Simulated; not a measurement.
The reference is Eu in the bcc (W type) structure (space group Im-3m, No. 229; a = 4.3839 Å; ferromagnetic). Axes: x, y, z lie along the cube axes.

Level of theory: PBE (plane waves to 420 eV, PAW, scalar-relativistic without spin-orbit coupling).

Free-standing slabs (1 atom(s) a layer) normal to [110] with 15 Å of vacuum; in-plane cell held at bulk.

One change was made to it. Results:

```tsv
quantity	base	after
largest site moment	7.01 μB	7.07 μB
shortest interatomic distance	3.797 Å	3.743 Å
```

Q: What was done to the base?
A) 4 layers
B) 3 layers
C) 6 layers
D) 1 layer
E) 5 layers

A: B, 3 layers. For comparison, the shortest interatomic distance in the other runs: 5 layers gives 3.733 Å; 1 layer gives 3.797 Å; 4 layers gives 3.729 Å; 6 layers gives 3.732 Å.

The magnetic state is the one reached from the starting moments; the real material's order can differ, and small cells can't hold many antiferromagnetic ones. The state of the 4f shell was not checked for lower solutions. Whether these cells are dynamically stable was not tested.

The program is a code for electronic structure.
